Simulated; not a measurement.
System: Si₂N₂O (Cmc2₁, No. 36). Method: G0W0@PBEsol+SOC (hard PAW, contour deformation, complete-basis limit, spin–orbit shift from PBEsol).

Run with largest k mesh 6×6×6 (not extrapolated in the mesh).

Cell (measured lattice):

Space group Cmc2₁ (No. 36); a = 8.869 Å, b = 5.493 Å, c = 4.849 Å, α = β = γ = 90.00°

| atom | site | symmetry | x | y | z |
|---|---|---|---|---|---|
| Si | 8b | 1 | 0.1808 | 0.1530 | 0.2310 |
| O | 4a | m.. | 0.0000 | 0.2125 | 0.2700 |
| N | 8b | 1 | 0.2823 | 0.3736 | 0.3760 |
(The calculation used a cell of 10 atoms; values per cell refer to that cell.)

Question: Give the computed band gap.

Answer: 
band gap: 7.43 eV

Note: spin–orbit coupling enters as the shift of the gap found with a semilocal functional; cell and atoms aren't relaxed at this level.

Computed values are for the static lattice.
